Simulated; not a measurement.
## A computed series for hypothetical P4/nmm Ta2C: response to strain

Start from Ta$_{2}$C (space group P4/nmm, No. 129; a hypothetical phase, not in the database extracts checked).

```xyz
6
Lattice="3.4952 0.0000 0.0000 0.0000 3.4952 0.0000 0.0000 0.0000 6.4674" Properties=species:S:1:pos:R:3 pbc="T T T"
Ta     0.0000     0.0000     0.0000
Ta     1.7476     1.7476     0.0000
Ta     1.7476     0.0000     2.3785
Ta     0.0000     1.7476     4.0889
C      1.7476     0.0000     4.6900
C      0.0000     1.7476     1.7774
```

Cartesian axes are those of the cell as printed.

Strains are applied to the cell and any free atomic positions relax; under biaxial strain the out-of-plane vector relaxes too; under stress the whole cell relaxes.

Calculations: unnamed code, PBE-D3(BJ), PAW, cutoff 420 eV, no spin-orbit coupling.

Notes on the quantities. pressure: mean of the normal stresses, compression positive; energy relative to the base: free energy F.

| variant | pressure | volume per atom | energy relative to the base |
|---|---|---|---|
| base | 0.0 GPa | 13.17 Å³ | 0 meV/atom |
| biaxial strain −0.68 %, plane normal [001], relaxed out of plane | 2.6 GPa | 13.03 Å³ | – |
| uniaxial strain ε_xx = +1.54 % | -3.7 GPa | 13.37 Å³ | +2.7 meV/atom |
| tensor shear ε_yz = −3.19 % | 1.3 GPa | 13.15 Å³ | +19 meV/atom |
| uniaxial stress, 0.5 GPa compression along x | – | 13.19 Å³ | -8.2 meV/atom |

Without a gap, meshes like the base's 13×13×7 leave anisotropic stresses uncertain by several tenths of a GPa, and small strain energies with them. The row under uniaxial stress is a change of structure, not an elastic response: the cell left the tetragonal shape for an orthorhombic one (Pmmn, 3.27 Å along x and 3.76 Å along y) that lies lower in energy. The tetragonal base, relaxed with its symmetry kept, is thus not the lowest structure, and the strained rows start from it. Stability was not tested further. The final runs are not spin-polarised. The program warned that a D3 coordination switch lies within reach, so dispersion energies are less smooth here.
